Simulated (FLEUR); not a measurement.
FLEUR run on Zr₃Sn (Pm-3n, 8 atoms in the cell): self-consistent single point.

Method: FLEUR with LDA (Perdew-Zunger), all-electron FLAPW (FLEUR), scalar-relativistic valence.

The change in words: lattice scaled by 0.98. Reference geometry:
```yaml
crystal:
  lattice:
    - [5.57671, 0.00000, 0.00000]
    - [0.00000, 5.57671, 0.00000]
    - [0.00000, 0.00000, 5.57671]
  atoms:
    - { symbol: Zr, position: [0.50000, 0.25000, 0.00000] }
    - { symbol: Zr, position: [0.50000, 0.75000, 0.00000] }
    - { symbol: Zr, position: [0.25000, 0.00000, 0.50000] }
    - { symbol: Zr, position: [0.75000, 0.00000, 0.50000] }
    - { symbol: Zr, position: [0.00000, 0.50000, 0.25000] }
    - { symbol: Zr, position: [0.00000, 0.50000, 0.75000] }
    - { symbol: Sn, position: [0.50000, 0.50000, 0.50000] }
    - { symbol: Sn, position: [0.00000, 0.00000, 0.00000] }
```

Reference input (self-consistent single point, DFT, LDA (Perdew-Zunger), all-electron FLAPW (FLEUR), scalar-relativistic valence): Kmax = 4.1 1/bohr; GmaxXC = 14.3 1/bohr; xcFunctional = pz; jspins = 1; l_soc = F; mode = hist; fermiSmearingEnergy = 0.00367493 Htr; mesh (inpgen div1-3) = 5 5 5; inpgen gamma flag = false; Gmax = 14.3 1/bohr; numbands = 0; maxIterBroyd = 25. This run's input differs from it in these lines:

```diff
@@ -6,3 +6,3 @@
 0.0000000000 0.0000000000 1.0000000000
-10.5384621354
+10.3276934218
 1.0 1.0 1.0
@@ -50,5 +50,5 @@
          <bravaisMatrix>
-            <row-1>   10.5384621353999997     0.0000000000000000     0.0000000000000000</row-1>
-            <row-2>    0.0000000000000000    10.5384621353999997     0.0000000000000000</row-2>
-            <row-3>    0.0000000000000000     0.0000000000000000    10.5384621353999997</row-3>
+            <row-1>   10.3276934217999994     0.0000000000000000     0.0000000000000000</row-1>
+            <row-2>    0.0000000000000000    10.3276934217999994     0.0000000000000000</row-2>
+            <row-3>    0.0000000000000000     0.0000000000000000    10.3276934217999994</row-3>
          </bravaisMatrix>
```

The program printed (abridged):

```
 Iteration:     1   Distance:       5.91814143 me/bohr^3
 Iteration:     2   Distance:       5.38218378 me/bohr^3
 Iteration:     3   Distance:       2.42904385 me/bohr^3
 Iteration:     4   Distance:       1.38222285 me/bohr^3
 Iteration:     5   Distance:       0.79441231 me/bohr^3
   [... 5 lines left out ...]
 Iteration:    11   Distance:       0.00042646 me/bohr^3
 Iteration:    12   Distance:       0.00029151 me/bohr^3
 Iteration:    13   Distance:       0.00005139 me/bohr^3
 Iteration:    14   Distance:       0.00000641 me/bohr^3
 Run finished successfully
 Stop message:
   Structural relaxation: Done

[file out, last iteration]
             iter=     15
[...]
          total density-effective poten   -5.5451487916E+04
          total charge density-energy d   -9.8283192995E+02
 Updated energy parameters for spin:           1
[...]
 fermi energy and band-weighting factors:
   [... 7 lines left out ...]

[...]
FERMIE:
          first approx. to ef    (T=0)  :   0.454756 htr   (energy of the highest occ. eigenvalue)
          number of occ. states  (T=0)  :        505
          first approx. to seigv (T=0)  : -29.132897 htr
          sum of weights of occ. states :  50.144000
          sum of semicore charge        :   0.000000 e
FERHIS:  Fermi-Energy by histogram:
          bandgap                     :   0.001233 htr
   [... lines left out ...]
          charge neutrality (T=0)     :   0.288000    (zero if the highest occ. eigenvalue is "entirely" occupied)
     EF_NEWTON:  Adjust Fermi-Energy by Newton-Method.
 Direct bandgap for spin            1 :    1.2143693446082793E-003  Htr
 ---->    free energy=                    -33919.6363230401 htr
   [... lines left out ...]
      extrapolation for T->0
 ---->    total electron energy=          -33919.6303904619 htr
 ***** TOTAL FORCES ON ATOMS *****
 TOTAL FORCE FOR ATOM TYPE=  1  X=  5.164   Y=  2.582   Z=  0.000
                       FX_TOT= 0.000000 FY_TOT= 0.000000 FZ_TOT= 0.000000
 TOTAL FORCE FOR ATOM TYPE=  2  X=  5.164   Y=  5.164   Z=  5.164
                       FX_TOT= 0.000000 FY_TOT= 0.000000 FZ_TOT= 0.000000
 Structural relaxation: Done
```

The run converged in 14 iterations. FLEUR gives forces in its relaxation mode, with a further iteration, so its stop message speaks of a relaxation. Against the reference run the free energy rises by 1.8 meV/atom.

The starting cell comes from a database of computed structures (which also holds hypothetical and non-ambient phases and stackings), without a prior relaxation at this level. Its lattice was rescaled by a random factor within 2.5 % of one. For this run, on top of that: lattice scaled by 0.98. Values depend on the basis (sphere radii, cutoffs, local orbitals), which need not be converged. The log's line on a gap gives a spacing of levels on this mesh, which the program prints for metals too.

Cost on one core of a shared machine: roughly 4 min.
